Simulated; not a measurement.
The starting structures come from a database of crystals and need not be the phases stable at ambient conditions.

 Where the default PAW files enter, the runs use the earlier of the program's two default sets.

Crystal: InF$_{3}$ (R-3c, not sure to be the ambient phase, 8 atoms a cell, 14.4 Å³ an atom); both levels run on this one cell.

Complex bands along the normal of (001) by the program (plane waves, PAW, no spin-orbit coupling). r2SCAN gives a gap of 5.09 eV and a slowest mid-gap decay of 0.440 1/Å.

Problem. What does PBE give on the same cell, and what does that do to the current through 2 nm?

Solution. Gap 4.29 eV, κ = 0.405 1/Å. The mid-gap transmission through 2 nm changes by exp(2 × 20 × (0.440 − 0.405)) = a factor of 4.1 against r2SCAN.

The program is a quantum-chemistry and plane-wave code.
